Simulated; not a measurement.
# MgSe (P6₃mc, No. 186, 4 atoms in the cell; start mp-1018040; another space group than a measured phase of this formula): bulk modulus B0 by level of theory

No measured value is used here.

| level (code) | value (GPa) | cell (Å³/atom) |
|---|---|---|
| LDA | 50.9 | 25.30 |
| PBEsol | 47.6 | 26.15 |
| r²SCAN | 49.6 | 26.30 |

LDA, PBEsol, r²SCAN: the bulk modulus is −V dP/dV from two relaxed cells at ±2 % in volume. LDA, PBEsol, r²SCAN: the relaxation could not lower the start's symmetry, so the cell can be a saddle point above a distorted one. Each level is taken at its own relaxed cell. Cutoffs differ between the levels. The program's density-functional and Hartree–Fock values are scalar-relativistic unless marked +SOC, with PAW data made under PBE.

A start named mp-… is a Materials Project structure, which need not be a measured phase.

The program is an electronic-structure code.
